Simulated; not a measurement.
A computed series for SnO: response to strain

Start from SnO (space group P4/nmm, No. 129; a = 3.8371 Å, c = 4.7588 Å; layered, stacked along the Cartesian z axis).

Strains are applied to the cell and any free atomic positions relax.

Level of theory: PBE-D3(BJ), PAW, cutoff 420 eV, no spin-orbit coupling.

Notes on the quantities. energy relative to the base: free energy F; pressure: mean of the normal stresses, compression positive.

```tsv
variant	energy relative to the base	gap character	pressure
base	0 meV/atom	absent	0.0 GPa
isotropic strain +0.60 %	+0.9 meV/atom	indirect, between Γ and M → M	-0.9 GPa
isotropic strain +1.20 %	+3.4 meV/atom	indirect, between Γ and M → M	-1.7 GPa
isotropic strain +1.80 %	[?]	indirect, between Γ and M → M	[?]
isotropic strain +3.00 %	+20 meV/atom	[?]	-3.6 GPa
```

### Question
Fill in the withheld entries from the trend.

### Answer

- isotropic strain +1.80 %, energy relative to the base: +7.5 meV/atom
- isotropic strain +1.80 %, pressure: -2.4 GPa
- isotropic strain +3.00 %, gap character: indirect, between Γ and M → M

The base's missing gap is an underestimate by PBE: real SnO is a semiconductor. No phonon test of stability was made. The final runs are not spin-polarised.
